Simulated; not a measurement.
Start of a relaxation of Ga(P,N) alloy cell Ga16NP15 (zinc blende start), prepared with a machine-learned potential:

```
CELL_PARAMETERS angstrom
     -5.44996     5.44996     5.44996
      5.44996    -5.44996     5.44996
      5.44996     5.44996    -5.44996
ATOMIC_POSITIONS crystal
  Ga 0.00000 0.24916 0.75170
  Ga 0.00000 0.50170 0.49916
  Ga 0.00000 0.75000 0.21913
  Ga 0.24830 0.99830 0.74746
  Ga 0.00000 0.96913 0.00000
  Ga 0.25254 0.25084 0.50084
  Ga 0.24830 0.49746 0.24830
  Ga 0.49916 0.75000 0.75170
  Ga 0.21913 0.75000 0.00000
  Ga 0.50084 0.00254 0.50084
  Ga 0.50084 0.25084 0.25254
  Ga 0.78087 0.53087 0.78087
  Ga 0.49916 0.50170 0.00000
  Ga 0.75170 0.75000 0.49916
  Ga 0.74746 0.99830 0.24830
  Ga 0.75170 0.24916 0.00000
  P  0.24800 0.50771 0.00000
  P  0.24800 0.75000 0.75771
  P  0.24229 0.99229 0.49029
  P  0.50000 0.25000 0.00000
  P  0.24229 0.24029 0.24229
  P  0.50971 0.50200 0.75200
  P  0.50000 0.75000 0.50000
  P  0.75771 0.99800 0.00000
  P  0.49029 0.99229 0.24229
  P  0.75200 0.25971 0.75200
  P  0.75200 0.50200 0.50971
  N  0.00000 0.75000 0.00000
  P  0.75771 0.75000 0.24800
  P  0.00000 0.99800 0.75771
  P  0.00000 0.25000 0.50000
  P  0.00000 0.50771 0.24800
```

The numbers are results of PBE (plane waves to 420 eV, PAW), not measurements. No spin–orbit coupling. Its k-point mesh 3×3×3, Fermi–Dirac width 0.01 eV.

Held fixed: nothing of the cell; free forces relaxed under 0.03 eV/Å.

What does it relax into, and how much energy is released?

The energy falls by 0.074 eV, and the end has space group I-43m, which the start had and the run cannot lower.

```
CELL_PARAMETERS angstrom
     -5.44475     5.44475     5.44475
      5.44475    -5.44475     5.44475
      5.44475     5.44475    -5.44475
ATOMIC_POSITIONS crystal
  Ga 0.00000 0.24763 0.75261
  Ga 0.00000 0.50261 0.49763
  Ga 0.00000 0.75000 0.21925
  Ga 0.24739 0.99739 0.74502
  Ga 0.00000 0.96925 0.00000
  Ga 0.25498 0.25237 0.50237
  Ga 0.24739 0.49502 0.24739
  Ga 0.49763 0.75000 0.75261
  Ga 0.21925 0.75000 0.00000
  Ga 0.50237 0.00498 0.50237
  Ga 0.50237 0.25237 0.25498
  Ga 0.78075 0.53075 0.78075
  Ga 0.49763 0.50261 0.00000
  Ga 0.75261 0.75000 0.49763
  Ga 0.74502 0.99739 0.24739
  Ga 0.75261 0.24763 0.00000
  P  0.24514 0.50454 0.00000
  P  0.24514 0.75000 0.75454
  P  0.24546 0.99546 0.49060
  P  0.50000 0.25000 0.00000
  P  0.24546 0.24060 0.24546
  P  0.50940 0.50486 0.75486
  P  0.50000 0.75000 0.50000
  P  0.75454 0.99514 0.00000
  P  0.49060 0.99546 0.24546
  P  0.75486 0.25940 0.75486
  P  0.75486 0.50486 0.50940
  N  0.00000 0.75000 0.00000
  P  0.75454 0.75000 0.24514
  P  0.00000 0.99514 0.75454
  P  0.00000 0.25000 0.50000
  P  0.00000 0.50454 0.24514
```
